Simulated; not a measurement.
## Input and output of a self-consistent single point for Ba₂PdO₃ (Immm, 6 atoms in the cell) (unnamed code)

Method: PBEsol, PAW files made with PBE (plane waves; the unnamed code).

Input as run:

Unnamed-code input:
```yaml
crystal:
  lattice:
    - [-1.93974000, 2.05751000, 6.68574500]
    - [1.93974000, -2.05751000, 6.68574500]
    - [1.93974000, 2.05751000, -6.68574500]
  atoms:
    - { symbol: Ba, position: [0.64529000, 0.64529000, 0.00000000] }
    - { symbol: Ba, position: [0.35471000, 0.35471000, 0.00000000] }
    - { symbol: Pd, position: [0.00000000, 0.00000000, 0.00000000] }
    - { symbol: O, position: [0.84579000, 0.84579000, 0.00000000] }
    - { symbol: O, position: [0.15421000, 0.15421000, 0.00000000] }
    - { symbol: O, position: [0.50000000, 0.00000000, 0.50000000] }
kpoints:
  mp_grid: { grid: [6, 6, 6] }
hamiltonian:
  xc: pbesol
  pseudopotentials: { paw: { folder: ./paw }, kind: paw }
scf:
  occupations: { method: fermi_dirac, width: 0.1 }
output:
  forces: true
  eigenvalues: true
  stress: true
```

Output, abridged:

```
WARN basis.ecutwfc = 420 eV, the default
WARN dft: RAYON_NUM_THREADS=1 ignored (pool sized by the plan → 1); use --threads N
basis.fft_grid_basis auto: the FFT boxes are laid along the combinations [[1, 0, 1], [0, 1, 1], [0, 0, 1]] of the cell's own vectors, 4.115, 3.879 and 7.259 Å …
Pseudopotentials: kind: paw
Pseudopotential: Ba, paw, valence charge 10
Pseudopotential: Pd, paw, valence charge 18
Pseudopotential: O, paw, valence charge 6
Crystal: 6 atoms, lattice volume = 106.732 Å³
Basis set: ecut = 420 eV, 2087 PW (Γ), FFT grids on a1+a3, a2+a3, a3, exchange–correlation on 60×54×100 points (8 copies of the dense FFT grid, shifted against one another)
Bands: 34, of which v1, the nominal top of the filled ones, is band 28 counted from 1 (27 counted from 0)
Symmetry: 8 space group operations
Space group: Immm (ITA 71), of the structure as read, at distance tolerance 4.7e-5 Å
k-points: 46 of 216
PAW frozen core: Ba, regenerated for the run's functional, and the local potential with it
PAW frozen core: Pd, regenerated for the run's functional, and the local potential with it
PAW frozen core: O, regenerated for the run's functional, and the local potential with it
Initial density: superposition of atomic densities (chi_scale 0.1, normalization cell, long waves kept (reshape's long-wave potential 0.12 eV rms))
Initial wavefunctions: pseudopotential atomic-orbital guess
Eigensolver: davidson
Functional: x = pbesol(κ = 0.804, μ = 0.12345679012345678), c = pbesol(β = 0.046)
SCF iter   1: F=—  HF=-20337.917682 eV  |F-HF|=—  |Δ(HF+E_count)|=         —  Δρ=3.17e-1  dr2=2.79e2  ethr=3.10e-3  ⟨swp⟩=10.2  Hψ=8405  notcnv=0
all-band conjugate gradients solve this SCF's bands
preconditioner: auto → Kerker (q_TF=auto, 2.450 Å⁻¹)
SCF iter   2: F=—  HF=-20323.516580 eV  |F-HF|=—  |Δ(HF+E_count)|=    1.44e1  Δρ=1.13e-1  dr2=3.22e1  ethr=3.10e-3  ⟨swp⟩=5.9  Hψ=4914  notcnv=0  defer=3
SCF iter   3: F=—  HF=-20320.805242 eV  |F-HF|=—  |Δ(HF+E_count)|=    2.71e0  Δρ=4.70e-2  dr2=7.05e0  ethr=3.10e-3  ⟨swp⟩=4.4  Hψ=3341  notcnv=0  defer=2
SCF iter   4: F=—  HF=-20319.809058 eV  |F-HF|=—  |Δ(HF+E_count)|=   9.96e-1  Δρ=2.34e-2  dr2=1.83e0  ethr=3.10e-3  ⟨swp⟩=4.1  Hψ=3096  notcnv=0
SCF iter   5: F=—  HF=-20319.514267 eV  |F-HF|=—  |Δ(HF+E_count)|=   2.95e-1  Δρ=1.23e-2  dr2=5.95e-1  ethr=3.10e-3  ⟨swp⟩=3.2  Hψ=2123  notcnv=0
SCF iter   6: F=—  HF=-20319.394624 eV  |F-HF|=—  |Δ(HF+E_count)|=   1.20e-1  Δρ=6.06e-3  dr2=1.43e-1  ethr=1.06e-3  ⟨swp⟩=3.8  Hψ=2221  notcnv=0  defer=12
SCF iter   7: F=—  HF=-20319.376336 eV  |F-HF|=—  |Δ(HF+E_count)|=   1.83e-2  Δρ=3.29e-3  dr2=4.20e-2  ethr=2.55e-4  ⟨swp⟩=1.2  Hψ=1764  notcnv=0  defer=11
SCF iter   8: F=—  HF=-20319.372473 eV  |F-HF|=—  |Δ(HF+E_count)|=   3.86e-3  Δρ=1.42e-3  dr2=6.55e-3  ethr=7.50e-5  ⟨swp⟩=2.7  Hψ=2363  notcnv=0  defer=12
SCF iter   9: F=—  HF=-20319.371949 eV  |F-HF|=—  |Δ(HF+E_count)|=   5.24e-4  Δρ=5.69e-4  dr2=9.97e-4  ethr=1.17e-5  ⟨swp⟩=2.5  Hψ=2294  notcnv=0  defer=12
SCF iter  10: F=—  HF=-20319.371768 eV  |F-HF|=—  |Δ(HF+E_count)|=   1.81e-4  Δρ=1.24e-4  dr2=3.65e-5  ethr=1.78e-6  ⟨swp⟩=2.4  Hψ=2126  notcnv=0  defer=12
SCF iter  11: F=—  HF=-20319.371749 eV  |F-HF|=—  |Δ(HF+E_count)|=   1.99e-5  Δρ=3.00e-5  dr2=1.20e-6  ethr=6.52e-8  ⟨swp⟩=2.1  Hψ=2187  notcnv=0  defer=20
SCF iter  12: F=—  HF=-20319.371749 eV  |F-HF|=—  |Δ(HF+E_count)|=   1.27e-7  Δρ=9.59e-6  dr2=1.17e-7  ethr=2.14e-9  ⟨swp⟩=2.2  Hψ=2501  notcnv=0  defer=21
SCF iter  13: F=-20319.371749 eV  HF=-20319.371749 eV  |F-HF|=2.41e-9  |Δ(HF+E_count)|=   1.95e-8  Δρ=3.55e-6  dr2=1.38e-8  ethr=1.79e-10  ⟨swp⟩=10.8  Hψ=7923  notcnv=0
SCF 1 converged in 13 iterations: F = -20319.371749 eV  dr2 = 1.38e-8
SCF converged after 13 iterations
Free energy (F): -20319.371749 eV
Harris-Foulkes:  -20319.371749 eV  (|F-HF|=2.41e-9)
Internal energy: -20319.328511 eV  (E = F + TS)
E sigma→0 (E₀):  -20319.350130 eV
Entropy (-TS):   -0.043238 eV (-7.206 meV/atom)
Fermi energy:    10.430611 eV
--- Per-component energies (eV) ---
  E_band       = -298.230682
  E_kinetic    = 1267.488412
  E_local      = -4944.746316  (includes V_loc(G=0)·N_el)
  E_nonlocal   = 719.758121
  E_hartree    = 2000.738177
  E_xc         = -743.845679
  E_vxc        = -704.593504  (∫ρ·V_xc dr)
  E_paw        = -14433.565257  (= ΣΔE_a)
  E_vpaw       = -637.614646  (= ΣTr[D̂ρ^β])
  E_aug_tail   = 0.002485  (compensation charges beyond the density's cutoff)
  E_ewald      = -4185.869719
  E_core_change = 0.711264  (= ΣΔE_core)
  E_smearing   = -0.043238  (= −TS)
  E_closure    = 0.000000  (closes the sum)
  Σ components = -20319.371749   (vs F -20319.371749, Δ=0.00e0)
--- Forces (eV/Å), atoms counted from 1 ---
  atom   1  Ba     0.00000000     0.00000000    -0.06061138
  atom   2  Ba     0.00000000     0.00000000     0.06061138
  atom   3  Pd     0.00000000     0.00000000     0.00000000
  atom   4  O      0.00000000     0.00000000     0.01164717
  atom   5  O      0.00000000     0.00000000    -0.01164717
  atom   6  O      0.00000000     0.00000000     0.00000000
  max |Σ_I F_I| component: 1.04e-17 eV/Å
--- Stress (GPa, compression-positive) ---
       -3.790747       0.000000       0.000000
        0.000000      -4.035143       0.000000
        0.000000       0.000000      -4.427573
  P = ⅓ Tr σ = -4.0845 GPa (-40.845 kbar)
  The stress holds the Pulay correction. Without it, at fixed plane waves, as pw.x and ABINIT print it: P = -4.3629 GPa
--- Band table (eV; the first three rows and the last of 46) ---
  k-point 0: bands = ["-74.0468", "-40.0132", "-39.9913", "-39.3461", "-15.8833", "-15.6711", "-7.3835", "-6.2799", "-6.1229", "-1.3265", "-1.0300", "-0.7735", "-0.7717", "-0.6200", "-0.5831", "5.9388", "6.7235", "7.1093", "7.1162", "7.3771", [...]
  k-point 1: bands = ["-74.0468", "-40.0138", "-39.9912", "-39.3468", "-15.8219", "-15.6513", "-7.3027", "-6.3866", "-6.2241", "-1.3631", "-1.1331", "-0.8121", "-0.7005", "-0.5894", "-0.5581", "5.6166", "5.9198", "6.2937", "7.0330", "7.1780", [...]
  k-point 2: bands = ["-74.0468", "-40.0149", "-39.9909", "-39.3481", "-15.7030", "-15.6173", "-7.1407", "-6.4269", "-6.2393", "-1.5461", "-1.3989", "-1.1196", "-0.8851", "-0.8345", "-0.6694", "4.3771", "5.7059", "6.0574", "6.6515", "7.1478", [...]
  k-point 45: bands = ["-74.0468", "-40.0132", "-39.9913", "-39.3461", "-15.8233", "-15.7344", "-7.4094", "-6.2820", "-6.0609", "-1.2866", "-1.0754", "-0.8733", "-0.7194", "-0.6775", "-0.5068", "5.7688", "6.7482", "7.0188", "7.2845", "7.5409", [...]
```

The run converged in 13 iterations.

The starting cell comes from a database of computed structures (which also holds hypothetical and non-ambient phases and stackings), without a prior relaxation at this level. Spin polarisation is off. With a pressure of about -4 GPa the cell is away from its equilibrium volume at this level. The unnamed code's pressure includes its estimate of the finite-basis (Pulay) stress.
